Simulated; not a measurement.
A calculation on LiAlO2 (R-3m, No. 166, 4 atoms in the cell; start mp-8001; the layered α phase; the γ phase is tetragonal) returned lattice constant a 2.792 Å, lattice parameter c 14.166 Å, equilibrium volume per atom 7.97 Å³/atom.

Task: Which level of theory produced these numbers?
(A) PBE-D4
(B) PBE
(C) HSE06
(D) LDA

Result: C, HSE06

The others give: PBE 2.826 Å, 14.351 Å, 8.27 Å³/atom; LDA 2.772 Å, 13.944 Å, 7.73 Å³/atom; PBE-D4 2.807 Å, 14.160 Å, 8.05 Å³/atom.

Unless a cell is named, each level is at its own relaxed cell (HSE06 7.97, LDA 7.73, PBE 8.27, PBE-D4 8.05 Å³/atom).

Caveats: the relaxation could not lower the start's symmetry, so the cell can be a saddle point above a distorted one (PBE, LDA, PBE-D4, HSE06). The program's density-functional and Hartree–Fock values are scalar-relativistic unless marked +SOC, with PAW data made under PBE.

A start named mp-… is a Materials Project structure.
